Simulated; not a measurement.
For MgO (model structure, started from the litharge type, P4/mmm, No. 123, relaxed to flat square layers of Mg and O; a and c are those of the primitive cell with 2 atoms), PBEsol (plane waves, PAW) gives:

- lattice constant a = 2.809 Å
- c axis length = 4.559 Å
- formation enthalpy = -2.299 eV/atom

**Question.** What does PBE-D3(BJ) (PAW) give for the same quantities?

**Answer.** 
- lattice constant a: 2.812 Å (grows by 0.1 %)
- lattice parameter c: 3.774 Å (falls by 17 %)
- formation enthalpy: -2.293 eV/atom (moves by +0.006 eV/atom)

Changes are worked out from the printed values.

Unless a cell is named, each level is at its own relaxed cell (PBEsol 17.99, PBE-D3(BJ) 14.93 Å³/atom).

The program's density-functional and Hartree–Fock values are scalar-relativistic unless marked +SOC, with PAW data made under PBE.

A model structure was made by putting elements into a prototype or built by hand; it is no filed structure, need not be a known phase, and can be a saddle point held by its symmetry.

The program is a code for electronic structure.
